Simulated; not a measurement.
End structure of CH3 on the (111) surface of silicon (2x1 π-bonded chains, buckling started the other way; a constructed slab, bottom: 2 H on 2 bottom sites), one in a cell of 52 Å², started at the site 'top Si':

```
CELL_PARAMETERS angstrom
      7.73575     0.00000     0.00000
      0.00000     6.69935     0.00000
      0.00000     0.00000    31.00000
ATOMIC_POSITIONS crystal
  Si 0.00000 0.00000 0.35909
  Si 0.50000 0.00000 0.35909
  Si 0.25000 0.50000 0.35909
  Si 0.75000 0.50000 0.35909
  Si 0.00000 0.33333 0.38456
  Si 0.50000 0.33333 0.38456
  Si 0.25000 0.83333 0.38456
  Si 0.75000 0.83333 0.38456
  Si 0.00000 0.33718 0.46036
  Si 0.50000 0.33718 0.46036
  Si 0.25000 0.82915 0.46124
  Si 0.75000 0.82915 0.46124
  Si 0.25000 0.16598 0.48307
  Si 0.75000 0.16598 0.48307
  Si 0.00000 0.66697 0.48922
  Si 0.50000 0.66697 0.48922
  Si 0.24886 0.16548 0.55798
  Si 0.75037 0.16542 0.55795
  Si 0.00018 0.66786 0.56710
  Si 0.49959 0.66877 0.56779
  Si 0.99952 0.01338 0.58746
  Si 0.49973 0.01733 0.58788
  Si 0.24920 0.48703 0.58875
  Si 0.75050 0.48744 0.58851
  Si 0.99941 0.14160 0.65986
  Si 0.50078 0.16001 0.66013
  Si 0.24537 0.35981 0.66060
  Si 0.75481 0.36195 0.66046
  Si 0.99984 0.86277 0.70793
  Si 0.50107 0.82934 0.68646
  Si 0.25063 0.66316 0.69958
  Si 0.74897 0.66062 0.70137
  H  0.00000 0.00048 0.31059
  H  0.50000 0.00048 0.31059
  H  0.25000 0.49986 0.31055
  H  0.75000 0.49986 0.31055
  C  0.00247 0.96054 0.76561
  H  0.11736 0.05385 0.77082
  H  0.88684 0.05151 0.77171
  H  0.00485 0.83701 0.78886
```

Model: 40-atom slab, 12.2 Å thick at the start with caps and adatoms under the adsorbate (thin: gaps and levels are the slab's own), 3x3x1 mesh, Fermi-Dirac 0.01 eV, dipole correction, single point; no symmetry held, on the structure that PBE left; spin-polarised, ending with about 1.0 μB a cell; orders that need a larger cell were not tried, no spin-orbit, no U, no dispersion correction. The program's check for a lower electronic state was not made. At the end it is bonded to Si. In PBE it is, or lies within 0.03 eV of, the lowest of the starts that converged; the order may differ at this level.

A negative adsorption energy means that the adsorbate is more stable on the surface than in its reference.

Q: Predict the change of the step from the bottom to the top vacuum level, against the clean slab from the program with r2SCAN, at the PBE geometry and the start's symmetry.

A: -0.54 eV

Q: Estimate the adsorption energy against CH4(g) − ½ H2(g) at the same level that r2SCAN, at the PBE geometry and the start's symmetry returns for this input.

A: -0.18 eV
